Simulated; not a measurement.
Worked example: self-consistent single point of NiGePd (P4/nmm, 6 atoms in the cell) in the unnamed code.

Level of theory: LDA (PW92), PAW files made with PBE (plane waves; the unnamed code).

```xyz
6
Lattice="3.6672 0.0000 0.0000 0.0000 3.6672 0.0000 0.0000 0.0000 6.3158" Properties=species:S:1:pos:R:3 pbc="T T T"
Ni     1.8336     1.8336     0.0000
Ni     0.0000     0.0000     0.0000
Ge     1.8336     0.0000     1.5411
Ge     0.0000     1.8336     4.7747
Pd     1.8336     0.0000     4.0405
Pd     0.0000     1.8336     2.2753
```

Reference input (self-consistent single point, DFT, PBEsol, plane waves, PAW files made with PBE): basis.ecutwfc = 30.9 Ry; kpoints.mp_grid.grid = 6 6 4; hamiltonian.xc = pbesol; hamiltonian.pseudopotentials = {kind: paw} (the program's default PAW files); scf.occupations.method = gaussian; scf.occupations.width = 0.0073 Ry. This run's input differs from it in these lines:

Unnamed-code input:
```diff
@@ -18,3 +18,3 @@
 hamiltonian:
-  xc: pbesol
+  xc: lda
   pseudopotentials: { paw: { folder: ./paw }, kind: paw }
```

The program printed (abridged):

```
SCF iter   1: F=—  HF=-33702.803296 eV  |F-HF|=—  |Δ(HF+E_count)|=         —  Δρ=4.41e-1  dr2=3.25e2  ethr=3.10e-3  ⟨swp⟩=5.7  Hψ=6103  notcnv=0  defer=1
all-band conjugate gradients solve this SCF's bands
preconditioner: auto → Kerker (q_TF=auto, 2.804 Å⁻¹)
SCF iter   2: F=—  HF=-33679.341308 eV  |F-HF|=—  |Δ(HF+E_count)|=    2.35e1  Δρ=1.81e-1  dr2=4.70e1  ethr=3.10e-3  ⟨swp⟩=4.0  Hψ=4641  notcnv=0  defer=100
   [... lines left out ...]
SCF iter  10: F=—  HF=-33670.208807 eV  |F-HF|=—  |Δ(HF+E_count)|=   5.89e-5  Δρ=2.67e-4  dr2=6.81e-5  ethr=7.36e-7  ⟨swp⟩=1.6  Hψ=1762  notcnv=0  defer=117
SCF iter  11: F=—  HF=-33670.208828 eV  |F-HF|=—  |Δ(HF+E_count)|=   2.07e-5  Δρ=4.54e-5  dr2=2.24e-6  ethr=6.81e-8  ⟨swp⟩=1.0  Hψ=1695  notcnv=0  defer=117
SCF iter  12: F=—  HF=-33670.208828 eV  |F-HF|=—  |Δ(HF+E_count)|=   2.37e-7  Δρ=1.44e-5  dr2=1.62e-7  ethr=2.24e-9  ⟨swp⟩=1.4  Hψ=1730  notcnv=0  defer=117
SCF iter  13: F=-33670.208828 eV  HF=-33670.208828 eV  |F-HF|=8.44e-10  |Δ(HF+E_count)|=   1.38e-8  Δρ=1.46e-6  dr2=1.09e-9  ethr=1.00e-10  ⟨swp⟩=10.7  Hψ=8199  notcnv=0
SCF 1 converged in 13 iterations: F = -33670.208828 eV  dr2 = 1.09e-9
Free energy (F): -33670.208828 eV
Internal energy: -33670.204332 eV  (E = F + TS)
E sigma→0 (E₀):  -33670.206580 eV
Entropy (-TS):   -0.004496 eV (-0.749 meV/atom)
Fermi energy:    16.435504 eV
--- Forces (eV/Å), atoms counted from 1 ---
  atom   1  Ni     0.00000000     0.00000000     0.00000000
  atom   2  Ni     0.00000000     0.00000000     0.00000000
  atom   3  Ge     0.00000000     0.00000000    -0.09987455
  atom   4  Ge     0.00000000     0.00000000     0.09987455
  atom   5  Pd     0.00000000     0.00000000     0.00616350
  atom   6  Pd     0.00000000     0.00000000    -0.00616350
--- Stress (GPa, compression-positive) ---
      -14.477366       0.000000       0.000000
        0.000000     -14.477366       0.000000
        0.000000       0.000000     -15.931072
  P = ⅓ Tr σ = -14.9619 GPa (-149.619 kbar)
  The stress holds the Pulay correction. Without it, at fixed plane waves, as pw.x and ABINIT print it: P = -15.0181 GPa
```

The run converged in 13 iterations. Against the reference run the pressure goes from -10.14 to -14.96 GPa and the largest force goes from 0.015 to 0.100 eV/Å.

The starting cell comes from a database of computed structures (which also holds hypothetical and non-ambient phases and stackings), without a prior relaxation at this level. Its lattice was rescaled by a random factor within 2.5 % of one. Spin polarisation is off. With a pressure of about -15 GPa the cell is away from its equilibrium volume at this level. The unnamed code's pressure includes its estimate of the finite-basis (Pulay) stress.
